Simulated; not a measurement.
## V, response to strain

Base system: V in the bcc (W type) structure (space group Im-3m, No. 229; a = 2.999 Å; relaxed with 0.1 eV smearing). Axes: x, y, z lie along the cube axes.

Strains are applied to the cell and any free atomic positions relax; under biaxial strain the out-of-plane vector relaxes too; under stress the whole cell relaxes.

Method: Kohn–Sham DFT with the PBE functional, run with PAW and 420 eV plane waves, no SOC, earlier PAW set.

Notes on the quantities. pressure: mean of the normal stresses, compression positive; energy relative to the base: free energy F.

| change | pressure | energy relative to the base | volume per atom | space group |
|---|---|---|---|---|
| base | 0.0 GPa | 0 meV/atom | 13.48 Å³ | Im-3m (No. 229) |
| biaxial strain +1.11 %, plane normal [001], relaxed out of plane | -1.8 GPa | +2.6 meV/atom | 13.63 Å³ | I4/mmm (No. 139) |
| isotropic strain −2.88 % | 18.7 GPa | +62 meV/atom | 12.35 Å³ | Im-3m (No. 229) |
| isotropic strain −1.66 % | [?] | +20 meV/atom | 12.82 Å³ | Im-3m (No. 229) |
| uniaxial strain ε_xx = +1.31 % | -2.3 GPa | +1.9 meV/atom | 13.66 Å³ | I4/mmm (No. 139) |
| uniaxial strain ε_yy = +1.32 % | -2.3 GPa | +1.9 meV/atom | 13.66 Å³ | I4/mmm (No. 139) |
| uniaxial strain ε_zz = +0.91 % | -1.6 GPa | +0.9 meV/atom | 13.61 Å³ | I4/mmm (No. 139) |
| tensor shear ε_xy = +3.16 % | 0.2 GPa | +3.8 meV/atom | 13.47 Å³ | Fmmm (No. 69) |
| uniaxial stress, 0.5 GPa tension along x | – | +0.1 meV/atom | 13.50 Å³ | I4/mmm (No. 139) |
| uniaxial stress, 3 GPa compression along x | – | +2.3 meV/atom | [?] | I4/mmm (No. 139) |

Task: Some entries are withheld; estimate them.

Result: 
- isotropic strain −1.66 %, pressure: 10.0 GPa
- uniaxial stress, 3 GPa compression along x, volume per atom: 13.41 Å³

Stability under load was not tested beyond the relaxation. Starting moments died away, wholly or in part, for the base; another magnetic solution may exist. All final runs are without spin polarisation.
